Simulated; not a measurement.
# Molecules adsorbed on C(100)-2x1:H with two bare dimers

Model: C(100) 2x1 dimer surface, 2 rows of 3 dimers, 6 layers, bottom layer H-capped and fixed, every top atom capped by H; cell 10.1 x 7.5 Å; H removed to leave two bare dimers; about 4 Å thick over the host's atoms, 24 atoms held. Calculation: PBE-D3(BJ) (plane waves to 420 eV, PAW). Energies are static, against the free molecule and the relaxed surface, one molecule a surface cell, each from one prepared geometry; negative means bound. Every molecule is intact and forms no covalent bond to the surface: these are the states before any dissociation on a bare dimer. Cells are small and meshes coarse, so shifts of a tenth of an eV are possible. Spin was allowed only where an open shell was expected (on metallic slabs mostly not); no spin-orbit coupling or Hubbard U.

```
molecule  D3 part (eV)  adsorption energy (eV)
--------  ------------  ----------------------
GeH4             -0.24                   -0.24
H2               -0.06                   -0.08
SiH4             -0.23                   -0.23
WF6              -0.32                   -0.42
Si2H6            -0.42                   -0.41
HF               -0.12                       ?
```

Question: Fit the adsorption energy against its dispersion part for the complete rows, predict the missing entry, and say how much of the binding the dispersion term explains on this surface.

Answer: Means: D3 part -0.254, adsorption energy -0.276 eV; sum of products of deviations 0.0714, sum of squared deviations of the D3 part 0.0703; slope 1.02, intercept -0.02 eV, scatter 0.04 eV (root mean square). Prediction: 1.02 x (-0.12) + (-0.02) = -0.14 eV; computed: -0.46 eV, a miss of 0.32 eV. The line accounts for 90 % of the variance of the fitted rows. Dispersion gives essentially all of the binding of GeH4, SiH4 and Si2H6 and most of that of H2 and WF6, but only -0.12 of the -0.46 eV of HF, which sits much closer (nearest contact 1.8 Å, against 2.4 to 2.8 Å for the others) and does not follow the line.
